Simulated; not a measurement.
Start from Li$_{2}$Se in the anti-fluorite structure (space group Fm-3m, No. 225).

```xyz
3
Lattice="0.0000 3.0031 3.0031 3.0031 0.0000 3.0031 3.0031 3.0031 0.0000" Properties=species:S:1:pos:R:3 pbc="T T T"
Li     1.5016     1.5016     1.5016
Li     4.5047     4.5047     4.5047
Se     0.0000     0.0000     0.0000
```

Cartesian axes are those of the cell as printed.

Level of theory: DFT with PBE, PAW potentials and a 420 eV plane-wave cutoff, spin-orbit coupling left out.

Modification: a pure shear with ε_xy = ε_yx = 0.0200, atoms relaxed at fixed cell.

**Question.** Predict the stress tensor and what it implies for the stiffness.

**Answer.** Stress of the strained cell less that of the base (GPa, compression positive):
```
   0.04   -1.11    0.00
  -1.11    0.04    0.00
   0.00    0.00    0.04
```

Then −Δσ/γ with γ = 2ε = 0.0400 gives secant stiffness values (nonlinear terms included at this strain): C66 ≈ 28 GPa.

Whether these cells are dynamically stable was not tested.
